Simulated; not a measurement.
## InP: energy against strain

InP (zinc blende, F-43m, 26.457 Å³/atom at rest) under an equal strain ε in the (001) plane with the normal axis free, as in a coherent film. PBE in a plane-wave DFT program (PAW, default set), 420 eV, 10×10×10 Γ-centred mesh, Fermi-Dirac smearing 0.05 eV; ions are relaxed within the symmetry of each cell.

Here s stands for strain and y for E less E0.

| strain (%) | E less E0 (meV/atom) |
|---|---|
| -1.50 | 3.23 |
| -1.00 | 1.42 |
| -0.50 | 0.35 |
| 0.00 | 0.00 |
| 0.50 | 0.35 |
| 1.00 | 1.37 |
| 1.50 | 3.05 |
| 3.00 | ? |

The 7 complete rows are fitted with a parabola, y against s. Least squares gives y = 0.000 - 0.0457·s + 1.3952·s². Residuals (row less fit): 0.022, -0.021, -0.022, 0.000, 0.024, 0.021, -0.021; standard error 0.027 (degrees of freedom: 4). Twice the quadratic coefficient over the volume, 2 × 1.3952 meV × 10⁴ × 0.1602 / 26.457 Å³, is twice the biaxial elastic modulus of this plane = 169 ± 1.4 GPa.

Q: Predict the withheld y at s = 3.00 from the fit, and compare with the calculation.

A: y = 0.000 - 0.0457 × 3.0 + 1.3952 × 3.0² = 12.420 meV/atom. The calculation gives 11.80 meV/atom, 0.620 meV/atom below the prediction (5.3 % of the range of y in the table). The row lies outside the fitted rows, so this is an extrapolation. From the scatter of the fitted rows alone, a prediction at this place has a standard error of 0.102 meV/atom, so the miss is 6.1 times that.

One order more, fitted to all 13 runs of the series, follows each within 0.01, so the miss is the next term of a smooth law. Rows are the converged runs of the series near zero and its far end; series whose fitted rows scatter by over a few per cent of the range, as at a crossing or softening among them, aren't shown in this form. Most that stay on the fit to the last digits aren't either.
